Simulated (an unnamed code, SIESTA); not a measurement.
An unnamed-code input for a self-consistent single point of CaGaN (P4/nmm, 6 atoms in the cell) (DFT, LDA (PW92), plane waves, PAW files made with PBE):

Unnamed-code input:
```yaml
crystal:
  lattice:
    - [3.49865900, 0.00000000, 0.00000000]
    - [0.00000000, 3.49865900, 0.00000000]
    - [0.00000000, 0.00000000, 7.36463100]
  atoms:
    - { symbol: Ca, position: [0.50000000, 0.00000000, 0.64921000] }
    - { symbol: Ca, position: [0.00000000, 0.50000000, 0.35079000] }
    - { symbol: Ga, position: [0.00000000, 0.50000000, 0.91869000] }
    - { symbol: Ga, position: [0.50000000, 0.00000000, 0.08131000] }
    - { symbol: N, position: [0.00000000, 0.50000000, 0.67284000] }
    - { symbol: N, position: [0.50000000, 0.00000000, 0.32716000] }
basis:
  ecutwfc: 420.0 eV
kpoints:
  mp_grid: { grid: [8, 8, 4] }
hamiltonian:
  xc: lda
  pseudopotentials: { paw: { folder: ./paw }, kind: paw }
scf:
  occupations: { method: gaussian, width: 0.136 eV }
output:
  forces: true
  eigenvalues: true
  stress: true
```

### Question
Translate this input to SIESTA.

### Answer
One input that does it (others would too):

```
# files in the folder: Ca.psml Ga.psml N.psml (PseudoDojo LDA standard)
SystemName  CaGaN
SystemLabel siesta

NumberOfAtoms                6
NumberOfSpecies              3
%block ChemicalSpeciesLabel
  1 20 Ca
  2 31 Ga
  3 7 N
%endblock ChemicalSpeciesLabel
LatticeConstant              3.498659 Ang
%block LatticeVectors
     1.000000000    0.000000000    0.000000000
     0.000000000    1.000000000    0.000000000
     0.000000000    0.000000000    2.104986796
%endblock LatticeVectors
AtomicCoordinatesFormat      Ang
%block AtomicCoordinatesAndAtomicSpecies
     1.749329500    0.000000000    4.781192092  1
     0.000000000    1.749329500    2.583438908  1
     0.000000000    1.749329500    6.765812853  2
     1.749329500    0.000000000    0.598818147  2
     0.000000000    1.749329500    4.955218322  3
     1.749329500    0.000000000    2.409412678  3
%endblock AtomicCoordinatesAndAtomicSpecies

XC.functional                LDA
XC.authors                   PW92
PAO.BasisSize                TZP
PAO.EnergyShift              0.01 Ry
MeshCutoff                   300 Ry
%block kgrid.MonkhorstPack
    8   0   0  0.0
    0   8   0  0.0
    0   0   4  0.0
%endblock kgrid.MonkhorstPack
OccupationFunction           MP
OccupationMPOrder            0
ElectronicTemperature        0.136 eV

MaxSCFIterations             150
SCF.Mixer.Method             Broyden
SCF.Mixer.Weight             0.2
SCF.Mixer.History            6
SCF.DM.Tolerance             1.0E-04
Diag.ParallelOverK           true
WriteForces                  true
Charge.Mulliken              end
```

Basis, cutoffs, solver keys and any potentials are the target program's own. This input uses DFT, LDA PW92, numerical atomic orbitals TZP, PseudoDojo LDA standard norm-conserving potentials (rewritten from UPF to PSML). LDA parametrisations can differ slightly between programs.

The starting cell comes from a database of computed structures (which also holds hypothetical and non-ambient phases and stackings), without a prior relaxation at this level. For this run, on top of that: lattice scaled by 0.98.
